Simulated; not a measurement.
The slab is C(100) 2x1 dimer surface, 2 rows of 3 dimers, 6 layers, bottom layer H-capped and fixed; cell 10.1 x 7.5 Å; about 4 Å thick over the host's atoms, 24 atoms held. All values below come from PBE-D3(BJ) (plane waves to 420 eV, PAW). k mesh 1 x 2 x 1. The slab states were run without spin polarisation. Results hold for this slab, coverage and mesh. No zero-point or entropy terms are included. Each state was relaxed from one prepared geometry.

One HF a cell is brought to C(100)-2x1. Relaxed result near the molecule:

```
atom   x (Å)  y (Å)  z (Å)
-----  -----  -----  -----
C(15)  2.574  3.144  6.273
C(42)  6.221  0.629  6.273
C(44)  5.742  1.887  5.580
C(56)  6.205  3.144  6.305
C(57)  7.603  3.144  6.245
C(58)  5.742  4.401  5.580
C(70)  6.221  5.659  6.274
F(a0)  4.636  3.110  8.630
H(a1)  5.379  3.125  8.030
```

Question: What is the adsorption energy against the free HF and the slab before, and how much of it is dispersion?

Answer: -0.22 eV (negative: bound); the D3 term gives -0.10 eV of it. Its closest contacts to the rest of the cell: H(a1)...C(56) 1.91 Å, H(a1)...C(44) 2.77 Å, H(a1)...C(58) 2.79 Å.
